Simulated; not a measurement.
Results of r²SCAN (plane waves, PAW) for LiGaO2 (R-3m, No. 166, 4 atoms in the cell; start mp-8002; a measured phase of this formula has another space group).

Settings: plane-wave cutoff 500 eV, 16×16×16 k mesh, Fermi–Dirac smearing 0.05 eV, scalar-relativistic PAW data made under PBE.

Cell (relaxed at this level):

```
GaLiO2
1.0
    1.45384     0.83937     4.80235
   -1.45384     0.83937     4.80235
    0.00000    -1.67875     4.80235
Li Ga O
1 1 2
Direct
  0.00000   0.00000   0.00000
  0.50000   0.50000   0.50000
  0.75851   0.75851   0.75851
  0.24149   0.24149   0.24149
```

### Question
Give the computed band gap.

### Answer

- band gap: 4.88 eV (on the SCF k mesh)

Note: the relaxation could not lower the start's symmetry, so the cell can be a saddle point above a distorted one.

Spin–orbit coupling is not included.

Computed values are for the static lattice.

A start named mp-… is a Materials Project structure, which need not be a measured phase.
